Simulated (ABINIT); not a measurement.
**ABINIT run on SrC2 (C2/c, 6 atoms in the cell): self-consistent single point**

Method of the run: LDA (PW92), PAW (JTH v2.0 LDA PAW) (plane waves; ABINIT 10.0.3).

This input was run:

```
# SrC2, JTH v2.0 LDA PAW
pp_dirpath "./"
pseudos "Sr.LDA_PW-JTH.xml, C.LDA_PW-JTH.xml"
acell 4.1670953078 4.1670953078 7.7886899206 Angstrom
rprim
         0.8469040757   -0.5317456973   -0.0000000000
         0.8469040757    0.5317456973   -0.0000000000
        -0.3062735870   -0.0000000000    0.9519435329
natom 6
ntypat 2
znucl 38 6
typat 1 1 2 2 2 2
xcart
         1.7400275000    1.4233194539    5.5607947500
         2.9327625000   -1.4233194539    1.8535982500
         0.6131887991   -0.6511895898    4.1343396807
         4.0596012009    0.6511895898    3.2800533193
         2.8668662009   -0.6511895898    6.9872498193
         1.8059237991    0.6511895898    0.4271431807
      Angstrom
ecut 21
pawecutdg 42
pawovlp -1
occopt 1
nband 20
kptopt 1
ngkpt 6 6 3
nshiftk 1
shiftk 0 0 0
nstep 80
tolvrs 1.0e-10
prtwf 0
prtden 0
enunit 2
```

Output, abridged:

```
 Symmetries : space group C2/c (# 15); Bravais mC (1-face-center monocl.)

 -outvars: echo values of preprocessed input variables --------
            acell      7.8746689014E+00  7.8746689014E+00  1.4718490884E+01 Bohr
             ecut      2.10000000E+01 Hartree
           enunit           2
              ixc       -1012
         kptrlatt        6    0    0      0    6    0      0    0    3
          kptrlen      4.41554727E+01
            natom           6
            nband          20
            ngfft          36      36      64
          ngfftdg          48      48      90
             nkpt          34
            nstep          80
             nsym           4
           ntypat           2
        pawecutdg      4.20000000E+01 Hartree
          pawovlp     -1.0000000000E+00
            rprim      8.4690407570E-01 -5.3174569730E-01 -0.0000000000E+00
                       8.4690407570E-01  5.3174569730E-01 -0.0000000000E+00
                      -3.0627358700E-01 -0.0000000000E+00  9.5194353290E-01
          spgroup          15
           tolvrs      1.00000000E-10
            typat      1  1  2  2  2  2
           useylm           1
             xred      1.7883000003E-01  8.2116999998E-01  7.5000000002E-01
                       8.2116999998E-01  1.7883000003E-01  2.5000000002E-01
                       4.2226999999E-01  1.2839000001E-01  5.5761000001E-01
                       5.7773000002E-01  8.7161000000E-01  4.4239000003E-01
                       8.7161000000E-01  5.7773000002E-01  9.4239000003E-01
                       1.2839000001E-01  4.2226999999E-01  5.7610000009E-02
            znucl       38.00000    6.00000

== DATASET  1 ==================================================================

 Real(R)+Recip(G) space primitive vectors, cartesian coordinates (Bohr,Bohr^-1):
 R(1)=  6.6690892 -4.1873213  0.0000000  G(1)=  0.0749728 -0.1194081  0.0241214
 R(2)=  6.6690892  4.1873213  0.0000000  G(2)=  0.0749728  0.1194081  0.0241214
 R(3)= -4.5078850  0.0000000 14.0111722  G(3)=  0.0000000  0.0000000  0.0713716
 Unit cell volume ucvol=  7.8254132E+02 bohr^3
 Angles (23,13,12)=  1.05033535E+02  1.05033535E+02  6.42469612E+01 degrees

 Coarse grid specifications (used for wave-functions):

 getcut: wavevector=  0.0000  0.0000  0.0000  ngfft=  36  36  64
         ecut(hartree)=     21.000   => boxcut(ratio)=   2.10894

 Fine grid specifications (used for densities):

 getcut: wavevector=  0.0000  0.0000  0.0000  ngfft=  48  48  90
         ecut(hartree)=     42.000   => boxcut(ratio)=   2.08994

   2.32444240E+03                                ecore*ucvol(ha*bohr**3)

_setup2: Arith. and geom. avg. npw (full set) are    3596.565    3596.547

--- !BeginCycle
solver: {iscf: 17, nstep: 80, nline: 4, wfoptalg: 10, }
tolerances: {tolvrs: 1.00E-10, }
...

     iter   Etot(hartree)      deltaE(h)  residm     nres2
 ETOT  1  -85.566836948714    -8.557E+01 7.355E-02 5.298E+01
 ETOT  2  -85.365029428031     2.018E-01 1.802E-02 3.664E+00
 ETOT  3  -85.359381698847     5.648E-03 1.634E-03 6.604E-01
 ETOT  4  -85.358370798115     1.011E-03 1.558E-03 1.690E-02
 ETOT  5  -85.358391408785    -2.061E-05 3.941E-04 3.358E-04
 ETOT  6  -85.358391707048    -2.983E-07 1.134E-03 3.037E-05
 ETOT  7  -85.358391676967     3.008E-08 2.825E-04 3.881E-06
 ETOT  8  -85.358391675107     1.860E-09 1.032E-03 5.340E-07
 ETOT  9  -85.358391674873     2.339E-10 1.818E-04 4.172E-08
 ETOT 10  -85.358391674830     4.263E-11 5.131E-04 3.497E-09
 ETOT 11  -85.358391674830     9.948E-14 7.516E-05 1.482E-10
 ETOT 12  -85.358391674830     3.553E-13 1.879E-04 1.585E-11

 At SCF step   12       nres2   =  1.58E-11 < tolvrs=  1.00E-10 =>converged.

 Cartesian components of stress tensor (hartree/bohr^3)
  sigma(1 1)=  1.26508874E-04  sigma(3 2)=  0.00000000E+00
  sigma(2 2)=  1.20269544E-04  sigma(3 1)=  3.95695394E-06
  sigma(3 3)=  1.16501714E-04  sigma(2 1)=  0.00000000E+00

 ----iterations are completed or convergence reached----

 reduced coordinates (array xred) for    6 atoms
       0.178830000031      0.821169999984      0.750000000022
       0.821169999984      0.178830000031      0.250000000022
       0.422269999992      0.128390000014      0.557610000009
       0.577730000022      0.871610000001      0.442390000034
       0.871610000001      0.577730000022      0.942390000034
       0.128390000014      0.422269999992      0.057610000009
 cartesian forces (eV/Angstrom) at end:
    1     -0.00000000000000    -0.02150539514527    -0.00000000000000
    2     -0.00000000000000     0.02150539514527    -0.00000000000000
    3     -0.03700487250668     0.06454135247451     0.09759249927084
    4      0.03700487250668    -0.06454135247451    -0.09759249927084
    5      0.03700487250668     0.06454135247451    -0.09759249927084
    6     -0.03700487250668    -0.06454135247451     0.09759249927084
 frms,max,avg= 5.8291382E-02 9.7592499E-02   0.000E+00  0.000E+00  0.000E+00 e/A
 length scales=  7.874668901375  7.874668901375 14.718490883901 bohr
              =  4.167095307800  4.167095307800  7.788689920600 angstroms
 Fermi (or HOMO) energy (hartree) =   0.06327   Average Vxc (hartree)=  -0.34569
 Eigenvalues (hartree) for nkpt=  34  k points:
 kpt#   1, nband= 20, wtk=  0.00926, kpt=  0.0000  0.0000  0.0000 (reduced coord)
  -1.13915   -1.13870   -0.49220   -0.47888   -0.47705   -0.47657   -0.47646   -0.47584
  -0.37282   -0.35582   -0.06749   -0.02062    0.00180    0.01974    0.02991    0.03065
   0.04555    0.05408    0.18125    0.21422
 prteigrs : prtvol=0 or 1, do not print more k-points.

 Fermi (or HOMO) energy (eV) =   1.72173   Average Vxc (eV)=  -9.40679
 Eigenvalues (   eV  ) for nkpt=  34  k points:
 kpt#   1, nband= 20, wtk=  0.00926, kpt=  0.0000  0.0000  0.0000 (reduced coord)
 -30.99794  -30.98570  -13.39357  -13.03105  -12.98117  -12.96811  -12.96503  -12.94820
 -10.14494   -9.68239   -1.83652   -0.56115    0.04895    0.53705    0.81399    0.83401
   1.23955    1.47169    4.93203    5.82919
 prteigrs : prtvol=0 or 1, do not print more k-points.

--- !EnergyTerms
comment             : Components of total free energy in Hartree
kinetic             :  3.13875709140758E+01
hartree             :  1.67071784194838E+01
xc                  : -2.18515761610905E+01
Ewald energy        : -6.43101550650731E+01
psp_core            :  2.97037656471074E+00
local_psp           : -6.07647658568201E+01
spherical_terms     :  1.05029814641155E+01
total_energy        : -8.53583897205979E+01
total_energy_eV     : -2.32271990835867E+03
...

-Cartesian components of stress tensor (GPa)         [Pressure= -3.5627E+00 GPa]
- sigma(1 1)=  3.72201896E+00  sigma(3 2)=  0.00000000E+00
- sigma(2 2)=  3.53845154E+00  sigma(3 1)=  1.16417585E-01
- sigma(3 3)=  3.42759820E+00  sigma(2 1)=  0.00000000E+00

 Calculation completed.
```

The run converged in 12 iterations.

The starting cell comes from a database of computed structures (which also holds hypothetical and non-ambient phases and stackings), without a prior relaxation at this level. With a pressure of about -4 GPa the cell is away from its equilibrium volume at this level.

These are the values that this program gave, and no reference: the one-centre exchange-correlation terms come from a truncated expansion.

Cost on one core of a shared machine: roughly 70 s.
